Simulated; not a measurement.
Cost and result by functional for the surface energy of the (111) surface of beta Ga2O3 in its 1x1 cell (cut with top plane 3 O, bottom plane 3 O), outermost plane spacing 0.07 Å in the ideal cut, in the program (plane waves, PAW). Single points on the PBE structure, on one kind of machine; costs are rough ratios of the slab run's core time (references not counted) to the cheapest single point. r2SCAN's cost holds its higher cutoff (500 against 420 eV). Differences are taken against r2SCAN for comparison alone: no measured value is at hand, so the table doesn't rank accuracy.

Slab: 50 atoms, Ga20O30, 11.8 Å thick at the start; k 4x4x1, smearing 0.025 eV, dipole-corrected; all atoms relaxed; symmetry of the start imposed; no spin, no spin-orbit, no U. These notes are the PBE run's.

```json
[
 {"functional": "RPBE", "relative cost": "1", "surface energy (J/m²)": "0.99", "less r2SCAN (J/m²)": "-0.58"},
 {"functional": "LDA", "relative cost": "1", "surface energy (J/m²)": "1.66", "less r2SCAN (J/m²)": "0.09"},
 {"functional": "PBEsol", "relative cost": "1", "surface energy (J/m²)": "1.43", "less r2SCAN (J/m²)": "-0.14"},
 {"functional": "r2SCAN", "relative cost": "2", "surface energy (J/m²)": "1.57", "less r2SCAN (J/m²)": "0.00"},
 {"functional": "PBE (the relaxed run's value)", "relative cost": "–", "surface energy (J/m²)": "1.21", "less r2SCAN (J/m²)": "-0.35"}
]
```

The values span 0.67 J/m², while the single points' costs differ by a factor of roughly 2. Differences are of unrounded values.

The program is a quantum-chemistry and plane-wave code.
